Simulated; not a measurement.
A structure of (AlN)6/(GaN)6 zinc blende (001) superlattice on GaN (AlN and GaN held in this type, which need not be the stable form) off equilibrium:

```xyz
24
Lattice="3.2163 0.0000 0.0000 0.0000 3.2163 0.0000 0.0000 0.0000 26.5264" Properties=species:S:1:pos:R:3 pbc="T T T"
Al     0.0000     0.0000     0.0000
N      1.6082     0.0000     1.0734
Al     1.6082     1.6082     2.1468
N      0.0000     1.6082     3.2202
Al     0.0000     0.0000     4.2936
N      1.6082     0.0000     5.3670
Al     1.6082     1.6082     6.4404
N      0.0000     1.6082     7.5138
Al     0.0000     0.0000     8.5872
N      1.6082     0.0000     9.6606
Al     1.6082     1.6082    10.7340
N      0.0000     1.6082    11.8074
Ga     0.0000     0.0000    12.9446
N      1.6082     0.0000    14.0817
Ga     1.6082     1.6082    15.2188
N      0.0000     1.6082    16.3560
Ga     0.0000     0.0000    17.4931
N      1.6082     0.0000    18.6302
Ga     1.6082     1.6082    19.7674
N      0.0000     1.6082    20.9045
Ga     0.0000     0.0000    22.0416
N      1.6082     0.0000    23.1788
Ga     1.6082     1.6082    24.3159
N      0.0000     1.6082    25.4530
```

Level of theory: PBE (plane waves to 420 eV, PAW). Scalar-relativistic, without spin–orbit coupling. Its k-point mesh 7×7×1, Fermi–Dirac width 0.01 eV.

**Question.** What forces act on the atoms (eV/Å, in the order given), and what is the pressure?

**Answer.** 
| atom | Fx | Fy | Fz |
|---|---|---|---|
| Al1 | 0.000 | 0.000 | -0.106 |
| N2 | 0.000 | 0.000 | -0.024 |
| Al3 | 0.000 | 0.000 | -0.002 |
| N4 | 0.000 | 0.000 | 0.001 |
| Al5 | 0.000 | 0.000 | -0.001 |
| N6 | 0.000 | 0.000 | 0.000 |
| Al7 | 0.000 | 0.000 | 0.001 |
| N8 | 0.000 | 0.000 | -0.001 |
| Al9 | 0.000 | 0.000 | 0.002 |
| N10 | 0.000 | 0.000 | 0.024 |
| Al11 | 0.000 | 0.000 | 0.106 |
| N12 | 0.000 | 0.000 | -0.421 |
| Ga13 | 0.000 | 0.000 | 0.077 |
| N14 | 0.000 | 0.000 | 0.028 |
| Ga15 | 0.000 | 0.000 | 0.001 |
| N16 | 0.000 | 0.000 | -0.002 |
| Ga17 | 0.000 | 0.000 | 0.000 |
| N18 | 0.000 | 0.000 | 0.000 |
| Ga19 | 0.000 | 0.000 | 0.000 |
| N20 | 0.000 | 0.000 | 0.002 |
| Ga21 | 0.000 | 0.000 | -0.001 |
| N22 | 0.000 | 0.000 | -0.028 |
| Ga23 | 0.000 | 0.000 | -0.077 |
| N24 | 0.000 | 0.000 | 0.421 |

Pressure: -3.58 GPa.
